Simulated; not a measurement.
Consider a periodic stack without vacuum, fcc Pb (1 1 0) on tetragonal ZrO2 (1 0 0) (film strained to the substrate, started from cuts of the bulks and a machine-learned relaxation; slabs Zr8O16 and Pb6, which can lie off the formulas): substrate slab Zr8O16, film Pb6, surface cells [[0, 1], [-1, 0]] and [[1, 0], [0, 1]], film strained by +1.6 and +4.8 %, outermost planes OZr/OZr and Pb/Pb as cut, which need not be the usual terminations and can put a slab off its formula. Its start:

```
CELL_PARAMETERS angstrom
      5.28288     0.00000     0.35237
      0.00000     3.62105    -0.00283
      1.34049    -0.32342    27.63486
ATOMIC_POSITIONS crystal
  Zr 0.39647 0.49964 0.05724
  Zr 0.88094 0.00229 0.10013
  O  0.18535 0.99721 0.04296
  O  0.65131 0.99574 0.04550
  O  0.09107 0.50343 0.10959
  O  0.60562 0.50295 0.11576
  Zr 0.49001 0.51070 0.19408
  Zr 0.97668 0.01507 0.24065
  O  0.29679 0.00989 0.18579
  O  0.77971 0.00919 0.17936
  O  0.17265 0.51584 0.24852
  O  0.69076 0.51632 0.25382
  Zr 0.56384 0.52379 0.33178
  Zr 0.05049 0.02820 0.37827
  O  0.36780 0.02302 0.32381
  O  0.84962 0.02247 0.31853
  O  0.24377 0.52900 0.38655
  O  0.76100 0.52953 0.39303
  Zr 0.66059 0.53704 0.47242
  Zr 0.14378 0.04120 0.51506
  O  0.44984 0.03598 0.46290
  O  0.93522 0.03564 0.45654
  O  0.35684 0.54209 0.52960
  O  0.89130 0.54231 0.52683
  Pb 0.84096 0.65948 0.68343
  Pb 0.35946 0.15851 0.64968
  Pb 0.79966 0.64071 0.80862
  Pb 0.31921 0.13296 0.76668
  Pb 0.82001 0.70277 0.92528
  Pb 0.33552 0.20335 0.89316
```

The start was prepared with a machine-learned potential, and the result is one local minimum, with the in-plane cell held and forces under 0.04 eV/Å; the film can end far from its bulk form. The ZrO2 slab, cut from the tetragonal phase, has already sheared out of that form in the start above and stays sheared.

Method: PBE (plane waves to 420 eV, PAW). No spin–orbit coupling; the runs are not spin-polarised. Its k-point mesh 6×9×1, Fermi–Dirac width 0.05 eV.

Predict the relaxed interface.


- period along the interface normal = 26.59 Å
- heights between the nearest atoms of the two slabs at the two interfaces = 2.65 and 2.65 Å
